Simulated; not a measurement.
Consider the following.

```
Ru
1.0
    2.68109     0.00000     0.00000
   -1.34054     2.35725     0.00000
    0.00000     0.00000     4.29398
Ru
2
Direct
  0.66604   0.33208   0.75000
  0.33396   0.66792   0.25000
```

No spin polarisation.

Level of theory: PBE (plane waves to 420 eV, PAW, no spin-orbit coupling). Settings: 24×24×14 k-points, 0.1 eV Fermi–Dirac smearing.

Predict the band gap.

Zero.

Estimate the stress (xx, yy, zz, yz, xz, xy; compression positive).

(9.1, 2.8, 2.6, 0.0, 0.0, 0.0) GPa.

Predict the space group.

Cmcm (No. 63).

The cells carry an imposed strain or load. Stability against distortions was not tested. The final runs are not spin-polarised. The cell was made from Ru in the hcp (Mg type) structure (space group P6_3/mmc, No. 194) by this change: uniaxial strain ε_xx = −1.50 %.

The program is a quantum-chemistry and plane-wave code.
